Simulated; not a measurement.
**Refining one setting for the (001) slab of TaS2 (cut from a parent of space group no. 164; 6 atoms in the cell)**

```xyz
6
Lattice="3.3061 0.0000 0.0000 -1.6530 2.8631 0.0000 0.0000 0.0000 21.1991" Properties=species:S:1:pos:R:3 pbc="T T T"
Ta     0.0000     0.0000     7.5156
Ta     0.0000     0.0000    13.6835
S      1.6530     0.9544     6.0000
S      0.0000     1.9088     9.0312
S      1.6530     0.9544    12.1679
S      0.0000     1.9088    15.1991
```

Method: LDA (PW92), PAW files made with PBE (plane waves).

The starting cell comes from a database of computed structures (which also holds hypothetical and non-ambient phases and stackings), without a prior relaxation at this level. The slab is cut from that crystal, and its faces are unrelaxed. Its lattice was rescaled in the plane by a random factor within 2.5 % of one. Spin polarisation is off.

Held fixed: hamiltonian.xc = lda; hamiltonian.pseudopotentials = {kind: paw} (the program's default PAW files); scf.occupations.method = cold; scf.occupations.width = 0.1 eV.

One setting was refined from run 1 to run 14; energies are per atom, relative to the last run.

```json
[
 {"run": "1", "ΔF (meV/atom)": "3569.2", "largest force (eV/Å)": "3.185", "k-points": "1", "iterations": "25"},
 {"run": "2", "ΔF (meV/atom)": "390.6", "largest force (eV/Å)": "0.966", "k-points": "2", "iterations": "12"},
 {"run": "3", "ΔF (meV/atom)": "26.6", "largest force (eV/Å)": "0.506", "k-points": "3", "iterations": "10"},
 {"run": "4", "ΔF (meV/atom)": "-10.5", "largest force (eV/Å)": "0.183", "k-points": "4", "iterations": "11"},
 {"run": "5", "ΔF (meV/atom)": "-4.0", "largest force (eV/Å)": "0.153", "k-points": "5", "iterations": "10"},
 {"run": "6", "ΔF (meV/atom)": "14.0", "largest force (eV/Å)": "0.241", "k-points": "7", "iterations": "8"},
 {"run": "7", "ΔF (meV/atom)": "7.9", "largest force (eV/Å)": "0.310", "k-points": "10", "iterations": "10"},
 {"run": "8", "ΔF (meV/atom)": "2.3", "largest force (eV/Å)": "0.284", "k-points": "12", "iterations": "8"},
 {"run": "9", "ΔF (meV/atom)": "-1.65", "largest force (eV/Å)": "0.245", "k-points": "16", "iterations": "8"},
 {"run": "10", "ΔF (meV/atom)": "0.38", "largest force (eV/Å)": "0.269", "k-points": "21", "iterations": "8"},
 {"run": "11", "ΔF (meV/atom)": "0.55", "largest force (eV/Å)": "0.273", "k-points": "27", "iterations": "8"},
 {"run": "12", "ΔF (meV/atom)": "0.15", "largest force (eV/Å)": "0.260", "k-points": "37", "iterations": "8"},
 {"run": "13", "ΔF (meV/atom)": "0.08", "largest force (eV/Å)": "0.265", "k-points": "52", "iterations": "8"},
 {"run": "14", "ΔF (meV/atom)": "0.00", "largest force (eV/Å)": "0.265", "k-points": "80", "iterations": "7"}
]
```

**Question.** The k-points column counts the points left after symmetry reduction. Which keyword was swept, and over which values?

**Answer.** This is not unique; one that fits is kpoints.mp_grid.grid, over 1 1 1, 2 2 1, 3 3 1, 4 4 1, 5 5 1, 6 6 1, 8 8 1, 9 9 1, 11 11 1, 13 13 1, 15 15 1, 18 18 1, 22 22 1, 28 28 1.

Keys are those of the program.
